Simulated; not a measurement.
Band offsets of InAs less AlAs at a (110) junction, both in the zinc blende type on the lattice of InP, plain interfaces, from a 5/13 superlattice relaxed at PBE. Every level ran on that geometry; hybrids on coarser meshes.

Methods: PBE (plane waves to 420 eV, PAW); HSE06 (plane waves to 420 eV, PAW); HSE06 with spin-orbit coupling (plane waves to 420 eV, PAW). Geometries and values that name no level are of the first. Values not marked SOC have no spin–orbit coupling; PBE gaps are too small against experiment. Its k-point mesh 7×5×1, Fermi–Dirac width 0.01 eV. HSE06 ran on meshes of its own (5×4×5, 4×3×1, 4×3×4); its edges and gaps are taken over the mesh and over extra points off it, mostly where PBE has its edges.

```
level      valence offset (eV)  conduction offset (eV)  alignment
---------  -------------------  ----------------------  ---------
HSE06                    +0.55                   -1.00     type I
HSE06+SOC                +0.61                   -0.97     type I
```

**Question.** Why is there no PBE row?

**Answer.** PBE closes the gap, or all but closes it, in a layer or in the superlattice, so band counts don't tell its edges and its line-up can't be trusted.
